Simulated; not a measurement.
Unnamed-code run on Ca₂In₃Cu (Cm, 6 atoms in the cell): self-consistent single point.

Level of theory: PBEsol, PAW files made with PBE (plane waves; the unnamed code).

```yaml
crystal:
  lattice:
    - [5.63320, -2.38552, 0.00000]
    - [5.63320, 2.38552, 0.00000]
    - [-5.03430, 0.00000, 5.66602]
  atoms:
    - { symbol: Ca, position: [0.54100, 0.54100, 0.29097] }
    - { symbol: Ca, position: [0.45526, 0.45526, 0.70493] }
    - { symbol: In, position: [0.85765, 0.85765, 0.31865] }
    - { symbol: In, position: [0.81752, 0.81752, 0.86922] }
    - { symbol: In, position: [0.15910, 0.15910, 0.09637] }
    - { symbol: Cu, position: [0.16947, 0.16947, 0.71986] }
```

Reference input (self-consistent single point, DFT, LDA (PW92), plane waves, PAW files made with PBE): basis.ecutwfc = 420 eV; kpoints.mp_grid.grid = 4 4 3; hamiltonian.xc = lda; hamiltonian.pseudopotentials = {kind: paw} (the program's default PAW files); scf.occupations.method = fermi_dirac; scf.occupations.width = 0.05 eV. This run's input differs from it in these lines:

Unnamed-code input:
```diff
@@ -17,3 +17,3 @@
 hamiltonian:
-  xc: lda
+  xc: pbesol
   pseudopotentials: { paw: { folder: ./paw }, kind: paw }
```

The program printed (abridged):

```
SCF iter   1: F=—  HF=-26772.788084 eV  |F-HF|=—  |Δ(HF+E_count)|=         —  Δρ=6.91e-1  dr2=7.19e2  ethr=3.10e-3  ⟨swp⟩=11.4  Hψ=4143  notcnv=0
all-band conjugate gradients solve this SCF's bands
preconditioner: auto → Kerker (q_TF=auto, 2.440 Å⁻¹)
SCF iter   2: F=—  HF=-26755.674226 eV  |F-HF|=—  |Δ(HF+E_count)|=    1.71e1  Δρ=1.09e-1  dr2=1.65e1  ethr=3.10e-3  ⟨swp⟩=4.8  Hψ=2076  notcnv=0
   [... lines left out ...]
SCF iter   9: F=—  HF=-26754.945678 eV  |F-HF|=—  |Δ(HF+E_count)|=   3.03e-4  Δρ=9.34e-5  dr2=2.60e-5  ethr=3.44e-6  ⟨swp⟩=2.0  Hψ=939  notcnv=0  defer=21
SCF iter  10: F=—  HF=-26754.945655 eV  |F-HF|=—  |Δ(HF+E_count)|=   2.28e-5  Δρ=4.05e-5  dr2=4.59e-6  ethr=3.34e-8  ⟨swp⟩=2.8  Hψ=1449  notcnv=0  defer=21
SCF iter  11: F=—  HF=-26754.945654 eV  |F-HF|=—  |Δ(HF+E_count)|=   8.66e-7  Δρ=1.01e-5  dr2=2.50e-7  ethr=5.88e-9  ⟨swp⟩=2.0  Hψ=977  notcnv=0  defer=21
SCF iter  12: F=-26754.945654 eV  HF=-26754.945654 eV  |F-HF|=7.87e-8  |Δ(HF+E_count)|=   8.92e-9  Δρ=6.07e-6  dr2=9.14e-8  ethr=1.28e-10  ⟨swp⟩=11.8  Hψ=3499  notcnv=0
SCF 1 converged in 12 iterations: F = -26754.945654 eV  dr2 = 9.14e-8
Free energy (F): -26754.945654 eV
Internal energy: -26754.920721 eV  (E = F + TS)
E sigma→0 (E₀):  -26754.933188 eV
Entropy (-TS):   -0.024933 eV (-4.155 meV/atom)
Fermi energy:    9.321508 eV
--- Forces (eV/Å), atoms counted from 1 ---
  atom   1  Ca     0.00620527    -0.00000000    -0.04083430
  atom   2  Ca    -0.02658429    -0.00000000    -0.01281145
  atom   3  In     0.04213489     0.00000000     0.11651336
  atom   4  In    -0.00586582     0.00000000     0.03825590
  atom   5  In     0.12627947    -0.00000000    -0.14563165
  atom   6  Cu    -0.14214464     0.00000000     0.04447011
--- Stress (GPa, compression-positive) ---
       -2.371820       0.000000       0.193444
        0.000000      -2.591882      -0.000000
        0.193444      -0.000000      -2.671299
  P = ⅓ Tr σ = -2.5450 GPa (-25.450 kbar)
  The stress holds the Pulay correction. Without it, at fixed plane waves, as pw.x and ABINIT print it: P = -2.5639 GPa
```

The run converged in 12 iterations. Against the reference run the pressure goes from -4.69 to -2.55 GPa and the largest force goes from 0.215 to 0.193 eV/Å.

The starting cell comes from a database of computed structures (which also holds hypothetical and non-ambient phases and stackings), without a prior relaxation at this level. Spin polarisation is off. The unnamed code's pressure includes its estimate of the finite-basis (Pulay) stress.
